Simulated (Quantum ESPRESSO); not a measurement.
Worked example: self-consistent single point of a (001) slab of TiN (cut from a parent of space group no. 225; 8 atoms in the cell) in Quantum ESPRESSO.

Computed with PBEsol, PseudoDojo standard norm-conserving (PBESOL) pseudopotentials (plane waves; Quantum ESPRESSO).

```xyz
8
Lattice="3.0131 0.0000 0.0000 0.0000 3.0131 0.0000 0.0000 0.0000 20.3918" Properties=species:S:1:pos:R:3 pbc="T T T"
N      1.5066     1.5066     9.1306
N      0.0000     0.0000     7.0000
N      1.5066     1.5066    13.3918
N      0.0000     0.0000    11.2612
Ti     0.0000     0.0000     9.1306
Ti     1.5066     1.5066     7.0000
Ti     0.0000     0.0000    13.3918
Ti     1.5066     1.5066    11.2612
```

Reference input (self-consistent single point, DFT, PBEsol, plane waves, PseudoDojo standard norm-conserving (PBESOL) pseudopotentials): ecutwfc = 85 Ry; occupations = smearing; smearing = fd; degauss = 0.0073499 Ry; mixing_mode = local-TF; potentials = {N: N.upf, Ti: Ti.upf}; K_POINTS = automatic 7 7 1 0 0 0; conv_thr = 1e-11 Ry; mixing_beta = 0.3. This run's input differs from it in these lines:

```diff
@@ -14,3 +14,3 @@
     ntyp = 2
-    ecutwfc = 85
+    ecutwfc = 42
     occupations = 'smearing'
```

Log, with long lists cut:

```
     Self-consistent Calculation

     iteration #  1     ecut=    42.00 Ry     beta= 0.30

     negative rho (up, down):  2.445E-04 0.000E+00

     total energy              =    -557.47446340 Ry
     estimated scf accuracy    <       3.82106741 Ry

     iteration #  2     ecut=    42.00 Ry     beta= 0.30

     total energy              =    -556.85208036 Ry
     estimated scf accuracy    <       1.93720359 Ry

     iteration #  3     ecut=    42.00 Ry     beta= 0.30

     total energy              =    -557.21669603 Ry
     estimated scf accuracy    <       0.41599882 Ry

   [... 26 blocks of this kind left out ...]

     iteration # 30     ecut=    42.00 Ry     beta= 0.30

     total energy              =    -557.23728749 Ry
     estimated scf accuracy    <          4.2E-11 Ry

     iteration # 31     ecut=    42.00 Ry     beta= 0.30
     End of self-consistent calculation

     the Fermi energy is     5.6261 ev

!    total energy              =    -557.23728749 Ry
     estimated scf accuracy    <          2.8E-12 Ry
     smearing contrib. (-TS)   =      -0.01053566 Ry
     internal energy E=F+TS    =    -557.22675184 Ry

     convergence has been achieved in  31 iterations

     Forces acting on atoms (cartesian axes, Ry/au):

     atom    1 type  1   force =     0.00000000    0.00000000   -0.02705088
     atom    2 type  1   force =     0.00000000    0.00000000   -0.03730138
     atom    3 type  1   force =     0.00000000    0.00000000    0.03730138
     atom    4 type  1   force =     0.00000000    0.00000000    0.02705088
     atom    5 type  2   force =     0.00000000    0.00000000   -0.00451708
   [... lines left out ...]

     Total force =     0.140965     Total SCF correction =     0.000003

          total   stress  (Ry/bohr**3)                   (kbar)     P=     -458.32
  -0.00320999   0.00000000   0.00000000         -472.21        0.00        0.00
   0.00000000  -0.00320999   0.00000000            0.00     -472.21        0.00
   0.00000000   0.00000000  -0.00292673            0.00        0.00     -430.54

   JOB DONE.
```

The run converged in 31 iterations. Against the reference run the free energy rises by 1.42 eV/atom and the largest force goes from 2.158 to 2.270 eV/Å. A cutoff of 42 Ry is too low for these pseudopotentials: the energy rise comes from the incomplete basis, and so does most of the pressure of -458 kbar, which is -80 kbar at 85 Ry. The full log also holds: “c_bands:  2 eigenvalues not converged”.

The starting cell has typed, rounded lattice constants, without a prior relaxation at this level. The slab is cut from that crystal, and its faces are unrelaxed. Its lattice was rescaled by up to half a per cent. Spin polarisation is off, so a magnetic state, if there is one, cannot be reached. Forces in this geometry exceed 1 eV/Å.

Cost on one core of a shared machine: roughly 2 min.
